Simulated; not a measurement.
A self-consistent single point of ZrGeSe (P4/nmm, 6 atoms in the cell) with the unnamed code.

Method of the run: LDA (PW92) with spin-orbit coupling, PAW files made with PBE (plane waves; the unnamed code).

```
ZrGeSe
1.0
    3.63083     0.00000     0.00000
    0.00000     3.63083     0.00000
    0.00000     0.00000     8.16948
Zr Ge Se
2 2 2
Cartesian
  0.00000   1.81542   6.03733
  1.81542   0.00000   2.13215
  0.00000   0.00000   0.00000
  1.81542   1.81542   0.00000
  1.81542   0.00000   5.08509
  0.00000   1.81542   3.08439
```

Reference input (self-consistent single point, DFT, LDA (PW92), plane waves, PAW files made with PBE): kpoints.mp_grid.grid = 6 6 3; hamiltonian.xc = lda; hamiltonian.pseudopotentials = {kind: paw} (an earlier, softer set of the program's PAW files); scf.occupations.method = gaussian; scf.occupations.width = 0.1 eV. This run's input differs from it in these lines:

Unnamed-code input:
```diff
@@ -19,3 +19,6 @@
     paw: { folder: ./paw }
-    kind: paw
+    kind: paw_fr
+magnetization:
+  noncollinear: true
+  spin_orbit: true
 scf:
```

The program printed (abridged):

```
SCF iter   1: F=—  HF=-27371.172064 eV  |F-HF|=—  |Δ(HF+E_count)|=         —  Δρ=9.54e-2  dr2=6.30e1  dr2_m=0.00e0 (ungated)  ethr=3.10e-3  |M|=0.00e0 ∫|m|=0.00e0 μB  |m|>n=0.0e0 m-floor=0.0e0 τ_xc=0.0e0  β_m=0.30  ⟨swp⟩=5.5  Hψ=4917  notcnv=0
all-band conjugate gradients solve this SCF's bands
preconditioner: auto → Kerker (q_TF=auto, 2.618 Å⁻¹)
spin=Noncollinear: Kerker preconditioning applied to the charge; magnetization (m_x, m_y, m_z) channels mix plain (no charge-response kernel on spin).
   [... lines left out ...]
SCF iter  10: F=—  HF=-27362.077691 eV  |F-HF|=—  |Δ(HF+E_count)|=   1.65e-6  Δρ=1.52e-5  dr2=3.79e-7  dr2_m=0.00e0 (ungated)  ethr=7.61e-9  |M|=0.00e0 ∫|m|=0.00e0 μB  |m|>n=0.0e0 m-floor=0.0e0 τ_xc=0.0e0  β_m=0.92  ⟨swp⟩=2.0  Hψ=1374  notcnv=0  defer=240
SCF iter  11: F=-27362.077691 eV  HF=-27362.077691 eV  |F-HF|=1.12e-8  |Δ(HF+E_count)|=   6.25e-8  Δρ=4.92e-6  dr2=2.33e-8  dr2_m=0.00e0 (ungated)  ethr=1.19e-10  |M|=0.00e0 ∫|m|=0.00e0 μB  |m|>n=0.0e0 m-floor=0.0e0 τ_xc=0.0e0  ⟨swp⟩=11.7  Hψ=4929  notcnv=0
SCF 1 converged in 11 iterations: F = -27362.077691 eV  dr2 = 2.33e-8
Magnetization: |M| = 0.0000 μB,  M = (+0.0000, +0.0000, +0.0000) μB
Absolute magnetization: 0.0000 μB (∫|m|)
  site 0: m = (+0.0000, +0.0000, +0.0000) μB, |m| = 0.0000 μB  (R = 1.13 Å)
  site 1: m = (+0.0000, +0.0000, +0.0000) μB, |m| = 0.0000 μB  (R = 1.13 Å)
  site 2: m = (+0.0000, +0.0000, +0.0000) μB, |m| = 0.0000 μB  (R = 1.06 Å)
  site 3: m = (+0.0000, +0.0000, +0.0000) μB, |m| = 0.0000 μB  (R = 1.06 Å)
  site 4: m = (+0.0000, +0.0000, +0.0000) μB, |m| = 0.0000 μB  (R = 1.13 Å)
  site 5: m = (+0.0000, +0.0000, +0.0000) μB, |m| = 0.0000 μB  (R = 1.13 Å)
Free energy (F): -27362.077691 eV
Internal energy: -27362.071206 eV  (E = F + TS)
E sigma→0 (E₀):  -27362.074448 eV
Entropy (-TS):   -0.006484 eV (-1.081 meV/atom)
Fermi energy:    14.454657 eV
   [... lines left out ...]
  atom   6  Se    -0.00000000     0.00000000     0.13539137
--- Stress (GPa, compression-positive) ---
        2.687929      -0.000000       0.000000
       -0.000000       2.687929      -0.000000
        0.000000      -0.000000       2.365868
  P = ⅓ Tr σ = 2.5806 GPa (25.806 kbar)
  The stress holds the Pulay correction. Without it, at fixed plane waves, as pw.x and ABINIT print it: P = 2.5427 GPa
```

The run converged in 11 iterations. Against the reference run the pressure moves little (2.59 to 2.58 GPa) and the largest force hardly changes (0.255 to 0.249 eV/Å).

The starting cell comes from a database of computed structures (which also holds hypothetical and non-ambient phases and stackings), without a prior relaxation at this level. Its lattice was rescaled by a random factor within 2.5 % of one. The unnamed code's pressure includes its estimate of the finite-basis (Pulay) stress.

Cost on one core of a shared machine: roughly 90 s.
